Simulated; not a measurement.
A structure of CaF2-ML on CaF2-ML on CaF2-ML (facing atoms over hollows or bridges; CaF2-ML a predicted or substrate-bound sheet, here free) off equilibrium:

```yaml
crystal:
  lattice:
    - [3.59184, 0.00000, 0.00000]
    - [-1.79592, 3.11062, 0.00000]
    - [0.00000, 0.00000, 29.90000]
  atoms:
    - { symbol: F, position: [0.66667, 0.33333, 0.30100] }
    - { symbol: Ca, position: [0.00000, 0.00000, 0.33278] }
    - { symbol: F, position: [0.33333, 0.66667, 0.36455] }
    - { symbol: F, position: [0.00000, 0.00000, 0.46823] }
    - { symbol: Ca, position: [0.33333, 0.66667, 0.50000] }
    - { symbol: F, position: [0.66667, 0.33333, 0.53177] }
    - { symbol: F, position: [0.33333, 0.66667, 0.63545] }
    - { symbol: Ca, position: [0.66667, 0.33333, 0.66722] }
    - { symbol: F, position: [0.00000, 0.00000, 0.69900] }
```

These are PBE+D3(BJ) (plane waves to 420 eV, PAW) values and carry that method's errors. Spin–orbit coupling is left out. Its k-point mesh 9×9×1, Fermi–Dirac width 0.01 eV. A dipole correction is on.

Task: What forces act on the atoms (eV/Å, in the order given)?

Result: 
| atom | Fx | Fy | Fz |
|---|---|---|---|
| F1 | 0.000 | 0.000 | -0.075 |
| Ca2 | 0.000 | 0.000 | 0.086 |
| F3 | 0.000 | 0.000 | 0.117 |
| F4 | 0.000 | 0.000 | -0.113 |
| Ca5 | 0.000 | 0.000 | 0.000 |
| F6 | 0.000 | 0.000 | 0.113 |
| F7 | 0.000 | 0.000 | -0.117 |
| Ca8 | 0.000 | 0.000 | -0.087 |
| F9 | 0.000 | 0.000 | 0.075 |
